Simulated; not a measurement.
## Si vacancy + Si vacancy + 1 H in silicon

Computed with PBE, PAW (plane waves to 420 eV). The supercell holds 64 host sites (2×2×2 repeats of the unit cell), with a 2×2×2 shifted k-point sampling for the final energies. Sites at the start: the Si site; Si 2.37 Å away; 1 H on the vacancy's neighbours. Energies of charged states are corrected for periodic images (point charge plus alignment at distant sites). Dielectric constants: PBE linear response of the host. Host gap at this level: 0.61 eV. Finite-size and sampling errors can reach tenths of an eV here. Levels are measured in PBE's own, too narrow, gap. Spin–orbit coupling is left out. Each state is the lowest found from its start.

Formation energies E_f are given with the Fermi level at the valence-band maximum. Chemical conditions: host crystal and elements as references (Δμ(Si) = 0.00 eV, Δμ(H) = 0.00 eV; H taken from its element, since no compound that bounds it was computed at this level; only phases computed here count, gases as isolated molecules at 0 K). Reference phases: H: H2 molecule in a box, Si: silicon.

```
charge         moment (μB)  point group  largest move off a lattice site (Å)  image correction with alignment (eV)  E_f, host crystal and elements as references (eV)  above the lowest spin state (eV)
------  ------------------  -----------  -----------------------------------  ------------------------------------  -------------------------------------------------  --------------------------------
+1†     not spin-polarised            –                                 0.39                                 -0.26                                                  –                              0.00
0†              fractional            –                                 0.37                                  0.00                                               4.81                              0.00
−1†             fractional            –                                 0.32                                  0.47                                                  –                              0.00
−1      not spin-polarised           Cs                                 0.32                                  0.47                                               5.09                              0.01
```

† Not settled in this cell, so no level is given: charge +1: no spin-polarised start tried, level within 0.1 eV of a band edge or past it; charge 0: fractional moment, a level filled in part; charge −1: fractional moment.

Point groups are those of the whole cell at tolerances of 0.03 and 0.1 Å ("near" where only the looser one holds); none is given for unsettled states.

Starting moments that weren't kept: charge 0 began with 1 μB and ended with 0.5; charge −1 began with 2 μB and ended with 0.5.
